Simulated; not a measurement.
## By hand: formation energy of BC5 (P3m1) from the elements

This concerns the formation energy of BC5 (P3m1) from the elements. Reaction: B (R-3m) + 5 C (graphite) → BC5 (P3m1). Negative: the products are lower in energy. The value is per atom of the solid.

BC5 (P3m1), 6 atoms in the cell; this is a structure built by hand that this text hasn't matched to a measured one. Conventional cell: a = b = 2.540 Å, c = 6.362 Å, α = β = 90.00°, γ = 120.00°.

The program with PAW potentials; structures come from PBE+D3(BJ) relaxations, nuclei static, no net charge. The program runs with its default PAW set. Other levels take these structures. The lattices are those relaxed with PBE+D3(BJ), so at other levels the solids can be strained, which adds to the spread. The r2SCAN runs included a D4 dispersion term, which is taken off here; the RPBE runs had none.

Total energies of the cells in eV, at zero smearing width. They compare only within one column; the weights balance every element.

```tsv
cell	atoms	weight	r2SCAN	RPBE
BC5 (P3m1)	6	+12	-1413.44176	-1416.37779
B (R-3m)	12	−1	-1878.62213	-1883.98291
C (graphite)	4	−15	-1006.66207	-1008.87576
```

r2SCAN: 12 × (-1413.44176) − (-1878.62213) − 15 × (-1006.66207) = 17.252 eV; dividing by 72 atoms gives 0.24 eV/atom.

RPBE: 12 × (-1416.37779) − (-1883.98291) − 15 × (-1008.87576) = 20.586 eV; dividing by 72 atoms gives 0.29 eV/atom.

What follows from the r2SCAN value: A formula unit of BC5 has 6 atoms, so it forms with 0.2396 × 6 = 1.438 eV, or 138.7 kJ/mol at 96.485 kJ/mol per eV.
